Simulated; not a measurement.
**N on the O site + N on the O site + O vacancy (metastable polar orthorhombic ZrO2 host)**

These are PBE, PAW (plane waves to 420 eV) values and carry that method's errors. Cell and caveats: 96-site cell; 2×2×2 shifted k-points; start: the O(1) site; O(1) 2.74 Å away; O(1) 2.74 Å away; finite-size errors of tenths of an eV; relaxed from one start, so a lower configuration may exist; flagged in the runs: a host whose relaxation on this sampling wasn't shown to rest.

Neighbours after relaxation, in Å: of the emptied site: O 2.25, O 2.28, Zr 2.29, Zr 2.36, Zr 2.41; of the N atom: Zr 2.01, Zr 2.07, Zr 2.17, O 2.64; of the N atom: Zr 2.07, Zr 2.08, Zr 2.09.

Formation energies E_f are those of the neutral cell. Chemical conditions: Zr-rich (Δμ(O) = -5.09 eV, Δμ(N) = -3.46 eV, bounded by rock-salt ZrN; only phases computed here count, gases as isolated molecules at 0 K). Reference phases: N: N2 molecule in a box, O: O2 molecule in a box.

The name describes the start; the neighbours show where the atoms ended.

```
charge         moment (μB)  point group  largest move off a lattice site (Å)  E_f, Zr-rich (eV)
------  ------------------  -----------  -----------------------------------  -----------------
0       not spin-polarised           C1                                 0.48               4.09
```

Point groups are those of the whole cell at tolerances of 0.03 and 0.1 Å ("near" where only the looser one holds); none is given for unsettled states.

Flagged in the runs: a host whose relaxation on this sampling wasn't shown to rest.

All states together cost roughly 60 core-minutes.
